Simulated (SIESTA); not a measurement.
# Several settings converged on Au (Fm-3m, 1 atom in the cell)

```xyz
1
Lattice="0.0000 2.0339 2.0339 2.0339 0.0000 2.0339 2.0339 2.0339 0.0000" Properties=species:S:1:pos:R:3 pbc="T T T"
Au     0.0000     0.0000     0.0000
```

Base method: GGA PBEsol, numerical atomic orbitals DZP, PseudoDojo PBEsol standard norm-conserving potentials (rewritten from UPF to PSML) in SIESTA 5.4.2.

Base settings: XC.functional = GGA; XC.authors = PBEsol; potentials = PseudoDojo PBEsol standard; PAO.BasisSize = DZP; PAO.EnergyShift = 0.01 Ry; MeshCutoff = 300 Ry; kgrid.MonkhorstPack = 5 5 5; OccupationFunction = FD; ElectronicTemperature = 0.1 eV; MaxSCFIterations = 150.

**The cutoff of the real-space grid**

The second cell is the first with its lattice scaled by 0.98.

The mesh stays at the base's, so the ladder's end is converged at best in this setting alone.

Only quantities that move along the ladder and can be compared are tabulated.

```csv
MeshCutoff,free energy less the last step's (meV/atom),energy of the compressed cell less the first (meV/atom),pressure (GPa)
120 Ry (128 Ry used),-16.00,31.16,-0.32
150 Ry (162 Ry used),-7.92,31.99,-2.08
180 Ry (200 Ry used),-5.67,30.46,-1.19
270 Ry (289 Ry used),-2.13,30.19,-1.66
450 Ry (451 Ry used),-0.23,29.80,-1.27
600 Ry (649 Ry used),-0.13,30.08,-1.74
720 Ry (802 Ry used),0.00,30.06,-1.69
```

Coarsest MeshCutoff that holds the free energy within 1 meV/atom of the last step, with all finer ones: 450 Ry (451 Ry used); the step before is off by 2.1 meV/atom.

Coarsest MeshCutoff that holds the pressure within 0.2 GPa of the last step, with all finer ones: 600 Ry (649 Ry used); the step before is off by 0.42 GPa.

Coarsest MeshCutoff that holds the energy of the compressed cell less the first within 0.5 meV/atom of the last step, with all finer ones shown: 180 Ry (200 Ry used); the step before is off by 1.9 meV/atom.

In the rows shown, the energy difference between the two cells stays within 1 meV/atom of the last step's from 180 Ry on, the total only from 450 Ry on: much of the error is common to both cells and cancels.

**The setting basis size**

Level: DFT, GGA PBEsol, numerical atomic orbitals (TZDP at the last step), PseudoDojo PBEsol standard norm-conserving potentials (rewritten from UPF to PSML).

Moved along: PAO.BasisSize.

The second cell is the first with its lattice scaled by 0.98.

The mesh stays at the base's, so the ladder's end is converged at best in this setting alone.

The sets are ordered by size and need not be nested.

At the base's 300 Ry the compressed cell falls on a coarser real-space grid than the first, which shifts their energy difference: DZP gives 28.29 meV/atom here, against 29.80 to 30.19 meV/atom in the cutoff ladder's rows from 270 Ry on.

Only quantities that move along the ladder and can be compared are tabulated.

| basis (functions) | energy of the compressed cell less the first (meV/atom) | pressure (GPa) |
|---|---|---|
| SZ (10) | 120.66 | 12.78 |
| SZP (13) | -39.55 | -12.23 |
| DZ (16) | -97.71 | -20.81 |
| DZP (19) | 28.29 | -1.27 |
| TZP (25) | 23.66 | -1.73 |
| TZDP (28) | 10.95 | -3.68 |

Coarsest basis (functions) that holds the pressure within 1 GPa: not settled: the last two steps still differ by 1.9 GPa, over half the tolerance, so the ladder does not show it.

Coarsest basis (functions) that holds the energy of the compressed cell less the first within 2 meV/atom: not settled: the last two steps still differ by 13 meV/atom, over half the tolerance, so the ladder does not show it.

**The relaxed cell against the cutoff**

In this ladder: MD.TypeOfRun = Broyden; MD.Steps = 40; MD.MaxForceTol = 0.02 eV/Ang; MD.VariableCell = true; MD.MaxStressTol = 0.05 GPa.

The mesh stays at the base's, so the ladder's end is converged at best in this setting alone.

Only quantities that move along the ladder and can be compared are tabulated.

```tsv
MeshCutoff	relaxed volume (Å³/atom)	relaxation steps
150 Ry (163 Ry used)	16.633	10
180 Ry (201 Ry used)	16.751	8
450 Ry (453 Ry used)	16.697	6
600 Ry (653 Ry used)	16.697	5
```

Coarsest MeshCutoff that holds the relaxed volume within 0.017 Å³/atom of the last step, with all finer ones: 450 Ry (453 Ry used); the step before is off by 0.055 Å³/atom.

At the lowest cutoff the cell relaxes to a volume 0.4 % smaller than at the highest.

On the base run: the starting cell has typed, rounded lattice constants, without a prior relaxation at this level. Its lattice was rescaled by up to half a per cent. Values carry the incompleteness of an atom-centred basis. Without a gap this mesh is coarse (it stands for a supercell whose shortest vector is 14 Å).

Left out of this page: 11 runs of the series outside the window shown, repeating another row's setting, or not comparable; 2 runs of the series failed or unconverged.
